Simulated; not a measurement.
CH3 on the 1x1 (111) surface of fcc Au (the real clean face reconstructs), one in a 2x2 cell, energies for each (29.9 Å²). Energies are against CH4(g) − ½ H2(g), without zero-point or thermal terms; each row is named by its start. No converged result for: 1 more start.

Calculation: PBE (plane waves to 420 eV, PAW).

Model: 20-atom slab, 7.2 Å thick at the start under the adsorbate (thin: gaps and levels are the slab's own), 6x6x1 mesh, Fermi-Dirac 0.1 eV, dipole correction, 8 atoms held, the rest relaxed; each run with such symmetry as its start has; spin-polarised but started without moments, no spin-orbit, no U, no dispersion correction.

A negative adsorption energy means that the adsorbate is more stable on the surface than in its reference. Starts that drift may end in the same place. Heights count from the host atoms within 0.3 Å of the top one.

```json
[
 {"starting site": "top Au", "E_ads (eV)": "1.20", "height (Å)": "2.34", "nearest host atom (Å)": "Au 2.12", "bonded to": "Au", "Δ work function (eV)": "-0.60", "lateral drift (Å)": "0.0", "moment (μB)": "0.0"},
 {"starting site": "hollow Au-Au-Au over Au at depth 2.4 Å (held over the hollow by symmetry, not shown to be a minimum)", "E_ads (eV)": "1.92", "height (Å)": "2.06", "nearest host atom (Å)": "Au 2.65", "bonded to": "three Au, by long contacts", "Δ work function (eV)": "-0.88", "lateral drift (Å)": "0.0", "moment (μB)": "0.0"},
 {"starting site": "bridge Au-Au (span 2.9 Å)", "E_ads (eV)": "1.20", "height (Å)": "2.34", "nearest host atom (Å)": "Au 2.12", "bonded to": "Au", "Δ work function (eV)": "-0.60", "lateral drift (Å)": "1.5", "moment (μB)": "0.0"}
]
```
